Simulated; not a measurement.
**MgS with two functionals, strain tensor (xx, yy, zz, yz, xz, xy) = (+1.63, +1.73, +1.46, −0.68, +0.41, −0.89) %**

The parent structure is MgS in the rock salt structure (space group Fm-3m, No. 225; a = 5.230 Å). Axes: x, y, z lie along the cube axes.

(Cell as relaxed with PBE.)

Levels (PAW): PBE (420 eV, without spin-orbit coupling); PBEsol (420 eV, without spin-orbit coupling).

Each level relaxes its own structure.

```
base                      PBE    PBEsol
-------------------  --------  --------
volume per atom      17.88 Å³  17.39 Å³
lattice parameter a   5.230 Å   5.182 Å
band gap              2.76 eV   2.73 eV
```

Modification: the symmetric strain tensor [0.0163 -0.0089 0.0040; -0.0089 0.0173 -0.0068; 0.0040 -0.0068 0.0146]; the atoms relax in the strained cell.

```tsv
quantity	PBE	PBEsol
stress (xx, yy, zz, yz, xz, xy; compression positive)	(-3.21, -3.27, -3.10, 0.69, -0.43, 0.90) GPa	___
valley order (the lowest conduction-band minima on the path, energy above the VBM, named in the base's zone)	X along [001] 2.55 eV; X along [100] 2.57 eV; X along [010] 2.57 eV; Γ 3.16 eV	___
```

Problem. What does PBEsol give?

Solution. 
- stress (xx, yy, zz, yz, xz, xy; compression positive), PBEsol: (-3.40, -3.47, -3.26, 0.70, -0.43, 0.91) GPa
- valley order (the lowest conduction-band minima on the path, energy above the VBM, named in the base's zone), PBEsol: X along [001] 2.53 eV; X along [100] 2.54 eV; X along [010] 2.55 eV; Γ 3.23 eV

Both order the valleys alike. Neither level is exact; PBEsol is the comparison here, not a measurement.

No phonon test of stability was made.
